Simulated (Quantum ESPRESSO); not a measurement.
Checking a run of Quantum ESPRESSO on As₂CaZn₂ (P-3m1, 5 atoms in the cell). The aim is a self-consistent single point with DFT, LDA (PZ), plane waves, PSlibrary ultrasoft (LDA) pseudopotentials.

Cell that was meant: a = 4.1620 Å, b = 4.1620 Å, c = 7.0100 Å, α = 90.00°, β = 90.00°, γ = 120.00°.

Part of the input:

```fortran
    mixing_beta = 0.5
/
ATOMIC_SPECIES
As    74.9216  Ca.pz-spn-rrkjus_psl.1.0.0.UPF
Ca    40.0780  As.pz-n-rrkjus_psl.1.0.0.UPF
Zn    65.3800  Zn.pz-dn-rrkjus_psl.1.0.0.UPF
ATOMIC_POSITIONS {crystal}
As  0.33333333    0.66666667    0.25830000
As  0.66666667    0.33333333    0.74170000
Ca  0.00000000    0.00000000    0.00000000
Zn  0.33333333    0.66666667    0.63030000
Zn  0.66666667    0.33333333    0.36970000
K_POINTS {automatic}
9 9 5  0 0 0
CELL_PARAMETERS {angstrom}
```

Output (repeated stretches shortened):

```
     file Ca.pz-spn-rrkjus_psl.1.0.0.UPF: wavefunction(s)  3S renormalized
   [... lines left out ...]
        k(    1) = (   0.0000000   0.0000000   0.0000000), wk =   0.0049383
        k(    2) = (   0.0000000   0.0000000   0.1187447), wk =   0.0098765
        k(    3) = (   0.0000000   0.0000000   0.2374893), wk =   0.0098765
   [... 47 lines left out ...]

     Dense  grid:    62341 G-vectors     FFT dimensions: (  45,  45,  75)

     Smooth grid:    33965 G-vectors     FFT dimensions: (  36,  36,  60)

     Initial potential from superposition of free atoms

     starting charge      48.9861, renormalised to      49.0000
     Self-consistent Calculation

     iteration #  1     ecut=    50.00 Ry     beta= 0.50

     Threshold (ethr) on eigenvalues was too large:
     Diagonalizing with lowered threshold

     total energy              =    -466.47918530 Ry
     estimated scf accuracy    <       0.04497408 Ry

     iteration #  2     ecut=    50.00 Ry     beta= 0.50

     total energy              =    -466.47262695 Ry
     estimated scf accuracy    <       0.07425202 Ry

     iteration #  3     ecut=    50.00 Ry     beta= 0.50

     total energy              =    -466.48866589 Ry
     estimated scf accuracy    <       0.00946503 Ry

   [... 7 blocks of this kind left out ...]

     iteration # 11     ecut=    50.00 Ry     beta= 0.50

     total energy              =    -466.48982551 Ry
     estimated scf accuracy    <       0.00000002 Ry

     iteration # 12     ecut=    50.00 Ry     beta= 0.50
     End of self-consistent calculation

     the Fermi energy is     7.9856 ev

!    total energy              =    -466.48982552 Ry
     estimated scf accuracy    <          3.3E-10 Ry
     smearing contrib. (-TS)   =       0.00017251 Ry
     internal energy E=F+TS    =    -466.48999802 Ry

     convergence has been achieved in  12 iterations

     Forces acting on atoms (cartesian axes, Ry/au):

     atom    1 type  1   force =     0.00000000    0.00000000   -0.14248568
     atom    2 type  1   force =    -0.00000000   -0.00000000    0.14248568
     atom    3 type  2   force =     0.00000000    0.00000000    0.00000000
     atom    4 type  3   force =    -0.00000000   -0.00000000   -0.01279772
     atom    5 type  3   force =    -0.00000000   -0.00000000    0.01279772

     Total force =     0.202316     Total SCF correction =     0.000070

          total   stress  (Ry/bohr**3)                   (kbar)     P=       79.95
   0.00082274  -0.00000000   0.00000000          121.03       -0.00        0.00
  -0.00000000   0.00082274   0.00000000           -0.00      121.03        0.00
   0.00000000   0.00000000  -0.00001497            0.00        0.00       -2.20

   JOB DONE.
```

**Question.** Is anything amiss in this input, and did it matter?

**Answer.** The run is not sound. The fault is potential files assigned to the wrong elements. Each file describes one element; swapped files give the atoms the wrong cores and charges. To fix it, match the files to the elements. The run converged in 12 iterations without an error; against the sound input the pressure goes from -5.17 to 8.00 GPa and the largest force goes from 0.138 to 3.663 eV/Å.

An input that runs soundly differs in these lines (not the only fix; some lines may just follow from the change or write a value another way):
```diff
-As    74.9216  Ca.pz-spn-rrkjus_psl.1.0.0.UPF
-Ca    40.0780  As.pz-n-rrkjus_psl.1.0.0.UPF
+As    74.9216  As.pz-n-rrkjus_psl.1.0.0.UPF
+Ca    40.0780  Ca.pz-spn-rrkjus_psl.1.0.0.UPF
-As  0.33333333    0.66666667    0.25830000
-As  0.66666667    0.33333333    0.74170000
-Ca  0.00000000    0.00000000    0.00000000
-Zn  0.33333333    0.66666667    0.63030000
-Zn  0.66666667    0.33333333    0.36970000
+As    0.33333333    0.66666667    0.25830000
+As    0.66666667    0.33333333    0.74170000
+Ca    0.00000000    0.00000000    0.00000000
+Zn    0.33333333    0.66666667    0.63030000
+Zn    0.66666667    0.33333333    0.36970000
```

With that input, the run converged in 12 iterations: free energy E − TS -5608.8059 eV; top of the valence band (on the code's own zero) 7.78 eV; gap on the k-point mesh 0.28 eV; pressure -5.17 GPa; largest force (vector length) 0.138 eV/Å (DFT, LDA (PZ), plane waves, PSlibrary ultrasoft (LDA) pseudopotentials).

On the sound input: the starting cell comes from a database of published, mostly measured structures (it also holds non-ambient and calculated ones), without a prior relaxation at this level. With a pressure of about -5 GPa the cell is away from its equilibrium volume at this level.
